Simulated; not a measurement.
**Point defect Ge on the Zn site in zinc-blende ZnS**

The numbers are results of PBE, PAW (plane waves to 420 eV), not measurements. The supercell holds 64 host sites (2×2×2 repeats of a cell of 8 atoms), with a 2×2×2 shifted k-point sampling for the final energies. Site at the start: the Zn site. Charged cells carry a point-charge image correction with potential alignment at far atoms. Dielectric constants: PBE linear response of the host. Host gap at this level: 2.01 eV. Finite-size and sampling errors can reach tenths of an eV here. PBE underestimates the host's gap, which shifts levels and can delocalise carriers. Spin–orbit coupling is left out. Each state is the lowest found from its start.

Formation energies E_f are given with the Fermi level at the valence-band maximum. Chemical conditions: S-rich (Δμ(Zn) = -1.65 eV, Δμ(Ge) = -0.55 eV, bounded by orthorhombic GeS; only phases computed here count, gases as isolated molecules at 0 K). GeS₂, the germanium sulfide expected in excess sulfur, wasn't computed. It would lower Δμ(Ge) and raise all E_f equally, leaving the transition levels as they are. Reference phases: Ge: germanium, Zn: hcp Zn.

Charges with a result: +2, +1, 0, −1. Others weren't obtained, and one of them could lie lower, also by skipping a charge.

```tsv
charge	moment (μB)	largest move off a lattice site (Å)	image correction with alignment (eV)	E_f, S-rich (eV)
+2	not spin-polarised	0.10	0.80	-0.66
+1	1.0	0.08	0.23	0.15
0	not spin-polarised	0.23	0.00	1.09
−1*	quenched	0.23	–	–
```

* At this level the carrier isn't localised at the defect: at charge −1 electrons occupy the conduction band. Such a state is shallow or no state of the defect, and this cell gives it no level.

Starting moments that weren't kept: charge −1 began with 1 μB and ended with 0.0.

Transition levels above the valence-band maximum: ε(+2/+1) = 0.80 eV; ε(+1/0) = 0.94 eV. On the lower envelope of the bound states, inside the gap: (+2/+1) at 0.80 eV; (+1/0) at 0.94 eV.
